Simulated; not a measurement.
Output of an unnamed-code run (abridged):

```
WARN basis.ecutwfc = 420 eV, the default
WARN dft: RAYON_NUM_THREADS=1 ignored (pool sized by the plan → 1); use --threads N
Pseudopotentials: kind: paw
Pseudopotential: Al, paw, valence charge 3
Pseudopotential: Cu, paw, valence charge 19
Crystal: 4 atoms, lattice volume = 59.297 Å³
Basis set: ecut = 420 eV, 1189 PW (Γ)
Bands: 18, of which v1, the nominal top of the filled ones, is band 14 counted from 1 (13 counted from 0)
Symmetry: 16 space group operations
Space group: P4/mmm (ITA 123), of the structure as read, at distance tolerance 3.9e-5 Å
k-points: 144 of 1350
PAW frozen core: Al, regenerated for the run's functional, and the local potential with it
PAW frozen core: Cu, regenerated for the run's functional, and the local potential with it
Initial density: superposition of atomic densities (chi_scale 0.1, normalization cell, long waves kept (reshape's long-wave potential 0.20 eV rms))
Initial wavefunctions: pseudopotential atomic-orbital guess
Eigensolver: davidson
Functional: x = slater, c = lda
SCF iter   1: F=—  HF=-8101.338010 eV  |F-HF|=—  |Δ(HF+E_count)|=         —  Δρ=4.67e-1  dr2=1.29e2  ethr=3.10e-3  ⟨swp⟩=6.2  Hψ=29802  notcnv=0  defer=16
all-band conjugate gradients solve this SCF's bands
automatic band count: the SCF goes on with 22 bands, as 18 were too few: the levels above may hold too much charge
preconditioner: auto → Kerker (q_TF=auto, 2.408 Å⁻¹)
SCF iter   2: F=—  HF=-8096.778973 eV  |F-HF|=—  |Δ(HF+E_count)|=    4.56e0  Δρ=2.00e-1  dr2=2.94e1  ethr=3.10e-3  ⟨swp⟩=2.0  Hψ=7287  notcnv=0  defer=129
SCF iter   3: F=—  HF=-8095.310801 eV  |F-HF|=—  |Δ(HF+E_count)|=    1.47e0  Δρ=8.12e-2  dr2=6.25e0  ethr=3.10e-3  ⟨swp⟩=2.0  Hψ=5188  notcnv=0  defer=175
SCF iter   4: F=—  HF=-8094.903316 eV  |F-HF|=—  |Δ(HF+E_count)|=   4.07e-1  Δρ=3.97e-2  dr2=1.49e0  ethr=3.10e-3  ⟨swp⟩=2.0  Hψ=5039  notcnv=0  defer=197
SCF iter   5: F=—  HF=-8094.754708 eV  |F-HF|=—  |Δ(HF+E_count)|=   1.49e-1  Δρ=1.63e-2  dr2=2.06e-1  ethr=3.10e-3  ⟨swp⟩=2.0  Hψ=3927  notcnv=0  defer=199
SCF iter   6: F=—  HF=-8094.740703 eV  |F-HF|=—  |Δ(HF+E_count)|=   1.40e-2  Δρ=7.89e-3  dr2=4.00e-2  ethr=7.36e-4  ⟨swp⟩=1.2  Hψ=4133  notcnv=0  defer=204
SCF iter   7: F=—  HF=-8094.735662 eV  |F-HF|=—  |Δ(HF+E_count)|=   5.04e-3  Δρ=1.31e-3  dr2=8.31e-4  ethr=1.43e-4  ⟨swp⟩=1.3  Hψ=3165  notcnv=0  defer=203
SCF iter   8: F=—  HF=-8094.735877 eV  |F-HF|=—  |Δ(HF+E_count)|=   2.15e-4  Δρ=1.10e-3  dr2=7.44e-4  ethr=2.97e-6  ⟨swp⟩=2.4  Hψ=4311  notcnv=0  defer=203
SCF iter   9: F=—  HF=-8094.735806 eV  |F-HF|=—  |Δ(HF+E_count)|=   7.07e-5  Δρ=3.79e-4  dr2=9.34e-5  ethr=2.66e-6  ⟨swp⟩=1.0  Hψ=2961  notcnv=0  defer=203
SCF iter  10: F=—  HF=-8094.735796 eV  |F-HF|=—  |Δ(HF+E_count)|=   1.08e-5  Δρ=4.00e-5  dr2=8.20e-7  ethr=3.33e-7  ⟨swp⟩=1.1  Hψ=2990  notcnv=0  defer=203
SCF iter  11: F=-8094.735795 eV  HF=-8094.735796 eV  |F-HF|=1.76e-8  |Δ(HF+E_count)|=   1.14e-7  Δρ=3.45e-6  dr2=1.20e-8  ethr=3.57e-10  ⟨swp⟩=8.0  Hψ=14713  notcnv=0
SCF 1 converged in 11 iterations: F = -8094.735795 eV  dr2 = 1.20e-8
SCF converged after 11 iterations
Free energy (F): -8094.735795 eV
Harris-Foulkes:  -8094.735796 eV  (|F-HF|=1.76e-8)
Internal energy: -8094.693171 eV  (E = F + TS)
E sigma→0 (E₀):  -8094.714483 eV
Entropy (-TS):   -0.042625 eV (-10.656 meV/atom)
Fermi energy:    9.763216 eV
--- Per-component energies (eV) ---
  E_band       = -458.230247
  E_kinetic    = 332.429704
  E_local      = -7944.823415  (includes V_loc(G=0)·N_el)
  E_nonlocal   = 922.006589
  E_hartree    = 3581.058094
  E_xc         = -182.269279
  E_vxc        = -179.328750  (∫ρ·V_xc dr)
  E_paw        = -3079.299736  (= ΣΔE_a)
  E_vpaw       = -750.642682  (= ΣTr[D̂ρ^β])
  E_aug_tail   = 0.000781  (compensation charges beyond the density's cutoff)
  E_ewald      = -1724.412719
  E_core_change = 0.616811  (= ΣΔE_core)
  E_smearing   = -0.042625  (= −TS)
  E_closure    = -0.000000  (closes the sum)
  Σ components = -8094.735795   (vs F -8094.735795, Δ=0.00e0)
--- Forces (eV/Å), atoms counted from 1 ---
  atom   1  Al    -0.00000000     0.00000000     0.00000000
  atom   2  Al     0.00000000     0.00000000    -0.31955290
  atom   3  Al     0.00000000     0.00000000     0.31955290
  atom   4  Cu     0.00000000     0.00000000     0.00000000
  max |Σ_I F_I| component: 4.34e-19 eV/Å
--- Stress (GPa, compression-positive) ---
       -4.330227       0.000000       0.000000
        0.000000      -4.330227       0.000000
        0.000000       0.000000      -3.800693
  P = ⅓ Tr σ = -4.1537 GPa (-41.537 kbar)
  The stress holds the Pulay correction. Without it, at fixed plane waves, as pw.x and ABINIT print it: P = -4.1909 GPa
--- Band table (eV; the first three rows and the last of 144) ---
  k-point 0: bands = ["-102.9142", "-60.7667", "-60.6891", "-60.6891", "-1.3113", "1.0975", "1.4402", "5.3919", "5.4852", "6.2464", "6.2464", "6.6335", "8.1296", "10.4519", "16.0255", "16.1773", "16.1773", "17.6515", "18.5122", "18.5122", "18.7668", "18.7668"]…
  k-point 1: bands = ["-102.9142", "-60.7666", "-60.6891", "-60.6891", "-1.2398", "0.4813", "2.1780", "5.3919", "5.4118", "6.2464", "6.2464", "6.6335", "7.4760", "11.2966", "16.0232", "16.2448", "16.2448", "17.6303", "17.9014", "17.9014", "18.8174", "19.4992"]…
  k-point 2: bands = ["-102.9142", "-60.7666", "-60.6891", "-60.6891", "-1.0277", "-0.1451", "3.1561", "5.0544", "5.3920", "6.2464", "6.2464", "6.6335", "6.6357", "12.8329", "16.0185", "16.4420", "16.4420", "16.8848", "17.3109", "17.3109", [...]
  k-point 143: bands = ["-102.9117", "-60.7635", "-60.7064", "-60.7064", "4.5673", "5.1788", "5.2369", "5.9984", "6.9408", "7.4195", "7.7140", "8.1110", "8.1409", "9.1739", "9.8964", "10.6289", "11.5166", "12.5218", "12.8482", "13.1428", "13.4829", "14.6092"]
```

The structure:

```xyz
4
Lattice="2.7990 0.0000 0.0000 0.0000 2.7990 0.0000 0.0000 0.0000 7.5690" Properties=species:S:1:pos:R:3 pbc="T T T"
Al     0.0000     0.0000     3.7845
Al     1.3995     1.3995     1.7115
Al     1.3995     1.3995     5.8575
Cu     0.0000     0.0000     0.0000
```

Problem. Write an input that gives this output.

Solution. Other spellings and defaults could give the same log, and not every line can be read from it. The input that was run (DFT, LDA (PW92), plane waves, PAW files made with PBE):

Unnamed-code input:
```yaml
crystal:
  lattice:
    - [2.798970, 0.000000, 0.000000]
    - [0.000000, 2.798970, 0.000000]
    - [0.000000, 0.000000, 7.568999]
  atoms:
    - { symbol: Al, position: [0.000000, 0.000000, 0.500000] }
    - { symbol: Al, position: [0.500000, 0.500000, 0.226120] }
    - { symbol: Al, position: [0.500000, 0.500000, 0.773880] }
    - { symbol: Cu, position: [0.000000, 0.000000, 0.000000] }
kpoints:
  mp_grid: { grid: [15, 15, 6] }
hamiltonian:
  xc: lda
  pseudopotentials: { paw: { folder: ./paw }, kind: paw }
scf:
  occupations: { method: fermi_dirac, width: 0.1 }
output:
  forces: true
  eigenvalues: true
  stress: true
```

The starting cell comes from a database of computed structures (which also holds hypothetical and non-ambient phases and stackings), without a prior relaxation at this level. Its lattice was rescaled by a random factor within 2.5 % of one. Spin polarisation is off. With a pressure of about -4 GPa the cell is away from its equilibrium volume at this level. The unnamed code's pressure includes its estimate of the finite-basis (Pulay) stress.

The unnamed code is a first-principles code.
